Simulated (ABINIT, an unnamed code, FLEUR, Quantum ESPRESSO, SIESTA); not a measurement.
# One structure in several programs: SrTe (Fm-3m, 2 atoms in the cell)

Self-consistent single point.

```yaml
crystal:
  lattice:
    - [0.00000, 3.39443, 3.39443]
    - [3.39443, 0.00000, 3.39443]
    - [3.39443, 3.39443, 0.00000]
  atoms:
    - { symbol: Sr, position: [0.00000, 0.00000, 0.00000] }
    - { symbol: Te, position: [0.50000, 0.50000, 0.50000] }
```

Shared settings, as the unnamed code writes them: kpoints.mp_grid.grid = 9 9 9; magnetization.spin_orbit = true; scf.occupations.method = fixed. Potentials and cutoffs stand in the table.

| code | model | pressure (GPa) | gap on the mesh (eV) | cutoff |
|---|---|---|---|---|
| FLEUR | PBE, all-electron FLAPW (FLEUR), scalar-relativistic valence with spin-orbit coupling in second variation | – | 1.621 | Kmax 3.8 1/bohr |
| ABINIT | PBE, spin-orbit coupling, PAW (JTH v2.0 PBE PAW) | -0.96 | 1.598 | 20 Ha |
| unnamed code | PBE with spin-orbit coupling, default PAW files | -0.95 | 1.614 | default |
| SIESTA | GGA PBE with spin-orbit coupling, numerical atomic orbitals TZP, PseudoDojo PBE fully relativistic norm-conserving potentials (rewritten from UPF to PSML) | – | 2.138 | grid 350 Ry |
| Quantum ESPRESSO | PBE, spin-orbit coupling, PSlibrary fully relativistic ultrasoft (PBE) pseudopotentials | -0.88 | 1.589 | 45 Ry |

A dash marks a value that a program does not give, or that is left out as unsure.

Gaps are read on the mesh.

The spread over the programs that give each value: pressure within 0.08 GPa; gap on the mesh within 0.549 eV.

SIESTA uses small atom-centred bases, whose incompleteness enters pressures, forces and empty levels differently from a plane-wave cutoff. FLEUR treats all electrons, but the usual bases taken here (sphere radii, linearisation, local orbitals, empty states) were not tested for convergence, so the values are no reference for the others. The unnamed code's pressure is given at a fixed set of plane waves, as the other plane-wave codes print theirs. In the gap, SIESTA (by 0.541) lies more than 0.12 eV from the median of the plane-wave programs.

The starting cell comes from a database of computed structures (which also holds hypothetical and non-ambient phases and stackings), without a prior relaxation at this level. Its lattice was rescaled by a random factor within 2.5 % of one.

Left out of this page: Elk (with a known weakness of the program).

Keys are those of the unnamed code.
